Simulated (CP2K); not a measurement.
# A self-consistent single point of AlCo (Pm-3m, 2 atoms in the cell) with CP2K

Level of theory: PBE, GPW, DZVP-MOLOPT-SR-GTH basis, GTH-PBE potentials (GTH_POTENTIALS) in CP2K 2026.2.

The input file:

```
&GLOBAL
  PROJECT scf
  RUN_TYPE ENERGY_FORCE
  PRINT_LEVEL LOW
&END GLOBAL
&FORCE_EVAL
  METHOD Quickstep
  STRESS_TENSOR ANALYTICAL
  &DFT
    BASIS_SET_FILE_NAME BASIS_MOLOPT
    POTENTIAL_FILE_NAME GTH_POTENTIALS
    &QS
      METHOD GPW
      EPS_DEFAULT 1E-11
    &END QS
    &MGRID
      CUTOFF 600
      REL_CUTOFF 40
      NGRIDS 5
    &END MGRID
    &SCF
      SCF_GUESS ATOMIC
      EPS_SCF 1E-6
      MAX_SCF 100
      ADDED_MOS 5
      &DIAGONALIZATION
        ALGORITHM STANDARD
      &END DIAGONALIZATION
      &MIXING
        METHOD BROYDEN_MIXING
        ALPHA 0.3
        NBUFFER 8
      &END MIXING
      &SMEAR ON
        METHOD GAUSSIAN
        SIGMA [eV] 0.272
      &END SMEAR
    &END SCF
    &KPOINTS
      SCHEME MONKHORST-PACK 9 9 9
    &END KPOINTS
    &XC
      &XC_FUNCTIONAL PBE
      &END XC_FUNCTIONAL
    &END XC
    &PRINT
      &MO
        EIGENVALUES T
        OCCUPATION_NUMBERS T
        NDIGITS 8
        FILENAME mo
        &EACH
          QS_SCF 0
        &END EACH
        ADD_LAST NUMERIC
      &END MO
      &MULLIKEN OFF
      &END MULLIKEN
    &END PRINT
  &END DFT
  &SUBSYS
    &CELL
      A 2.79515300 0.00000000 0.00000000
      B 0.00000000 2.79515300 0.00000000
      C 0.00000000 0.00000000 2.79515300
      PERIODIC XYZ
    &END CELL
    &COORD
      SCALED
      Al       0.00000000     0.00000000     0.00000000
      Co       0.50000000     0.50000000     0.50000000
    &END COORD
    &KIND Al
      BASIS_SET DZVP-MOLOPT-SR-GTH-q3
      POTENTIAL GTH-PBE-q3
    &END KIND
    &KIND Co
      BASIS_SET DZVP-MOLOPT-SR-GTH-q17
      POTENTIAL GTH-PBE-q17
    &END KIND
  &END SUBSYS
  &PRINT
    &FORCES ON
    &END FORCES
    &STRESS_TENSOR ON
    &END STRESS_TENSOR
  &END PRINT
&END FORCE_EVAL
```

Output (repeated stretches shortened):

```
 GLOBAL| Method name                                                        CP2K
 GLOBAL| Project name                                                        scf
 GLOBAL| Run type                                                   ENERGY_FORCE

 TOTAL NUMBERS AND MAXIMUM NUMBERS

  Total number of            - Atomic kinds:                                   2
                             - Atoms:                                          2
                             - Shell sets:                                     2
                             - Shells:                                        13
                             - Primitive Cartesian functions:                 10
                             - Cartesian basis functions:                     45
                             - Spherical basis functions:                     39

  Maximum angular momentum of- Orbital basis functions:                        3
                             - Local part of the GTH pseudopotential:          2
                             - Non-local part of the GTH pseudopotential:      3

 SCF PARAMETERS         Density guess:                                    ATOMIC
                        max_scf:                                             100
                        max_diis:                                              4
                        eps_scf:                                        1.00E-06
                        eps_diis:                                       1.00E-01
                        eps_eigval:                                     1.00E-05
                        level_shift [a.u.]:                             0.000000
                        added MOs                                         5    0
                        Mixing method:                            BROYDEN_MIXING
                                                charge density mixing in g-space
                        Smear method:                                   GAUSSIAN
                        Smearing width (sigma) [a.u.]:                  1.00E-02
                        Accuracy threshold:                             1.00E-10
                        No outer SCF

 Extrapolation method: initial_guess

 Number of electrons:                                                         20
 Number of occupied orbitals:                                                 10
 Number of molecular orbitals:                                                15

 Number of orbital functions:                                                 39
 Number of independent orbital functions:                                     39

 SCF WAVEFUNCTION OPTIMIZATION

  Step     Update method      Time    Convergence         Total energy    Change
     1 NoMix/Diag. 0.30E+00      -     1.47564674      -148.2645701545 -1.48E+02
     2 Broy./Diag. 0.30E+00      -     0.27907113      -145.7465944751  2.52E+00
     3 Broy./Diag. 0.30E+00      -     0.15993029      -150.2951948730 -4.55E+00
     4 Broy./Diag. 0.30E+00      -     0.03850069      -147.6015665015  2.69E+00
     5 Broy./Diag. 0.30E+00      -     0.00308069      -147.5939799347  7.59E-03
     6 Broy./Diag. 0.30E+00      -     0.00330653      -147.5617293368  3.23E-02
     7 Broy./Diag. 0.30E+00      -     0.00015598      -147.5637189898 -1.99E-03
     8 Broy./Diag. 0.30E+00      -     0.00006082      -147.5631556402  5.63E-04
     9 Broy./Diag. 0.30E+00      -     0.00000244      -147.5631636199 -7.98E-06
    10 Broy./Diag. 0.30E+00      -     0.00000124      -147.5631603102  3.31E-06
    11 Broy./Diag. 0.30E+00      -     0.00000010      -147.5631604669 -1.57E-07

  *** SCF run converged in    11 steps ***

  Electronic density on regular grids:        -20.0000000000        0.0000000000
  Core density on regular grids:               19.9999999999       -0.0000000001
  Total charge density on r-space grids:       -0.0000000001
  Total charge density g-space grids:          -0.0000000001

  Overlap energy of the core charge distribution:               0.00000000000013
  Self energy of the core charge distribution:               -235.29089533590235
  Core Hamiltonian energy:                                     65.83048938363953
  Hartree energy:                                              37.83889073302007
  Exchange-correlation energy:                                -15.94073483818536
  Smearing free energy correction:                             -0.00091040944933
  Fermi energy:                                                 0.45540341437171

  Total energy:                                              -147.56316046687652
  Total energy (extrapolated to sigma->0):                   -147.56270526215187

 ENERGY| Total FORCE_EVAL ( QS ) energy [hartree]           -147.563160458214242

 FORCES| Atomic forces [hartree/bohr]
 FORCES|   Atom     x               y               z               |f|
 FORCES|      1 -1.25601479E-13 -1.24793480E-13 -1.26098659E-13   2.17370688E-13
 FORCES|      2  1.83016925E-12  1.83147212E-12  1.83345992E-12   3.17259907E-12
 FORCES| Sum     1.70456778E-12  1.70667864E-12  1.70736126E-12
 FORCES| Total atomic force                                       2.95523023E-12

 STRESS| Analytical stress tensor [bar]
 STRESS|                        x                   y                   z
 STRESS|      x        1.03952132274E+05   3.13837179861E-04   3.13830040414E-04
 STRESS|      y        3.13837179861E-04   1.03952132274E+05   3.13832466586E-04
 STRESS|      z        3.13830040414E-04   3.13832466586E-04   1.03951936785E+05
 STRESS| 1/3 Trace                                             1.03952067111E+05
```

The run converged in 11 iterations.

The starting cell comes from a database of computed structures (which also holds hypothetical and non-ambient phases and stackings), without a prior relaxation at this level. Its lattice was rescaled by a random factor within 2.5 % of one. Spin polarisation is off. Values carry the incompleteness of an atom-centred basis. With a pressure of about 10 GPa the cell is away from its equilibrium volume at this level.

Cost on one core of a shared machine: just under a minute.
